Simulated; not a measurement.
Input for PtTe2 on InS (PtTe2 octahedral (1T); facing atoms over hollows or bridges; InS a predicted or substrate-bound sheet, here free; layers strained to one cell):

Input:
```yaml
crystal:
  lattice:
    - [3.873406415, 0.0, 0.0]
    - [-1.936703208, 3.354468354, 0.0]
    - [0.0, 0.0, 29.08]
  atoms:
    - { symbol: S, position: [0.6666667, 0.3333333, 0.3094911] }
    - { symbol: In, position: [0.3333333, 0.6666667, 0.3504127] }
    - { symbol: In, position: [0.3333333, 0.6666667, 0.4473865] }
    - { symbol: S, position: [0.6666667, 0.3333333, 0.4883081] }
    - { symbol: Te, position: [0.3333333, 0.6666667, 0.5949106] }
    - { symbol: Pt, position: [0.0, 0.0, 0.6427098] }
    - { symbol: Te, position: [0.6666667, 0.3333333, 0.6905089] }
  symmetry: { detect: true }
basis:
  ecutwfc: 420
  ecutrho_ratio: 4
  xc_grid: 2
kpoints:
  mp_grid: { grid: [12, 12, 1] }
hamiltonian:
  xc: pbe
  dispersion: d3bj
  pseudopotentials: { kind: paw }
scf:
  n_extra_bands: 19
  occupations: { method: fermi_dirac, width: 0.05 }
output:
  forces: true
  eigenstates:
    kpoints:
      - [0.0, 0.0, 0]
      - [0.333333, 0.333333, 0]
      - [-0.5, 0.0, 0]
      - [0.166667, 0.166667, 0]
    e_range: [-3, 3.5]
    localisation: true
efield:
  axis: 3
  dipole_correction: true
relax:
  f_tol: 0.012
  max_steps: 80
```

Calculation: PBE+D3(BJ) (plane waves to 420 eV, PAW). Spin–orbit coupling is left out. Its k-point mesh 12×12×1, Fermi–Dirac width 0.05 eV. A dipole correction is on.

**Question.** What does the end of the output print (band table and long remarks left out, numbers rounded to eight decimals)?

**Answer.** 
```
SCF converged after 7 iterations
Free energy (F): -39488.083972 eV
Harris-Foulkes:  -39488.083972 eV  (|F-HF|=3.90e-9)
Internal energy: -39488.083192 eV  (E = F + TS)
E sigma→0 (E₀):  -39488.083582 eV
Entropy (-TS):   -0.000779 eV (-0.111 meV/atom)
Fermi energy:    2.542696 eV
Dipole field:    D = 0.006351 V/Å  (p = 0.013262 e·Å, saw-weighted, corrected)
Work function:   Φ+ = 4.2509 eV   Φ− = 4.4356 eV
Levels:          The Fermi level and band energies are counted from a zero that moves with the ramp; work functions are not
--- Per-component energies (eV) ---
  E_band       = -1589.042343
  E_kinetic    = 1700.182838
  E_local      = -89691.357740  (includes V_loc(G=0)·N_el)
  E_nonlocal   = 370.832660
  E_hartree    = 44292.578265
  E_xc         = -1135.507381
  E_vxc        = -885.030783  (∫ρ·V_xc dr)
  E_paw        = -28291.061542  (= ΣΔE_a)
  E_vpaw       = -1668.239857  (= ΣTr[D̂ρ^β])
  E_aug_tail   = -0.000132  (compensation charges beyond the density's cutoff)
  E_efield     = 0.000042  (sawtooth field / dipole correction)
  E_vefield    = -0.598038  (∫n·V_field dr)
  E_ewald      = 33268.550859
  E_disp       = -2.301060  (pairwise vdW)
  E_smearing   = -0.000779  (= −TS)
  E_closure    = 0.000000  (closes the sum)
  Σ components = -39488.083972   (vs F -39488.083972, Δ=0.00e0)
--- Forces (eV/Å), atoms counted from 1 ---
  atom   1  S      0.00000000     0.00000000     0.00025952
  atom   2  In    0.00000000    0.00000000    -0.00009942
  atom   3  In    0.00000000    0.00000000     0.00053822
  atom   4  S      0.00000000     0.00000000     0.00023883
  atom   5  Te     0.00000000    0.00000000     0.00128170
  atom   6  Pt    0.00000000    0.00000000    -0.00342862
  atom   7  Te     0.00000000     0.00000000     0.00122992
  max |Σ_I F_I| component: 2.01e-5 eV/Å
--- Relaxed structure (6 steps of the walk, 5 accepted, 0 SCFs on fresh bases) ---
  F+E_penalty+E_count = -39488.08397152 eV   max|allowed force component| = 3.432e-3 eV/Å
  atoms:
    - { symbol: S, position: [0.66666667, 0.33333333, 0.31156155] }
    - { symbol: In, position: [0.33333333, 0.66666667, 0.35256510] }
    - { symbol: In, position: [0.33333333, 0.66666667, 0.44888909] }
    - { symbol: S, position: [0.66666667, 0.33333333, 0.49011317] }
    - { symbol: Te, position: [0.33333333, 0.66666667, 0.59023332] }
    - { symbol: Pt, position: [0.0, 0.0, 0.63992220] }
    - { symbol: Te, position: [0.66666667, 0.33333333, 0.69044326] }
```

Cost: roughly 2.9 core-minutes.
